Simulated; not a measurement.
Relaxation of the outer planes of the (100) surface of zinc-blende AlSb in its 1x1 cell (cut with top plane Sb, bottom plane Sb), relaxed from an ideal cut (the real face may reconstruct), outermost plane spacing 1.56 Å in the ideal cut (one of several cuts of this face), with 1 Sb a cell over the bulk's ratio.

Computed with PBE (plane waves to 420 eV, PAW).

Slab: 9 atoms, Al4Sb5, 12.4 Å thick at the start; k 6x6x1, smearing 0.025 eV, dipole-corrected; all atoms relaxed; held to the start's symmetry, so lower structures may exist; spin-polarised from one start with parallel moments (other orders not tried), no spin-orbit, no U. The slab shows no gap on its mesh. The starting moment vanished.

| plane | atoms | bulk spacing to the next (Å) | relaxed spacing (Å) | change (%) | rumpling (Å) |
|---|---|---|---|---|---|
| 1 | Sb | 1.556 | 1.522 | -2.2 | 0.00 |
| 2 | Al | 1.556 | 1.579 | 1.4 | 0.00 |
